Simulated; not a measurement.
# A computed series for MoGe2: pressure series

The parent structure is MoGe2 (space group I4/mmm, No. 139; a = 3.337 Å, c = 8.289 Å; a cell from a computed database, its experimental status unchecked).

Cell and atoms are relaxed at each pressure.

The values are results of PBE (PAW; 420 eV plane waves; no spin-orbit coupling), earlier PAW set, not measurements.

Notes on the quantities. enthalpy: H = E + PV relative to the base's energy.

```csv
variant,volume per atom,enthalpy
base,15.38 Å³,–
pressure −2 GPa,15.58 Å³,-0.19 eV/atom
pressure −1 GPa,[?],-0.10 eV/atom
pressure 1.8 GPa,15.21 Å³,+0.17 eV/atom
pressure 4.2 GPa,15.01 Å³,+0.40 eV/atom
pressure 9 GPa,14.63 Å³,+0.84 eV/atom
pressure 18 GPa,14.05 Å³,+1.65 eV/atom
pressure 30 GPa,13.43 Å³,+2.68 eV/atom
pressure 45 GPa,12.82 Å³,+3.90 eV/atom
pressure 60 GPa,12.32 Å³,+5.08 eV/atom
```

Q: Complete the table.

A: 
- pressure −1 GPa, volume per atom: 15.48 Å³

Load acts through the strain it causes; cell and atoms are relaxed under it. No phonon test of stability was made. No other phases were tried under pressure. The final runs are not spin-polarised.
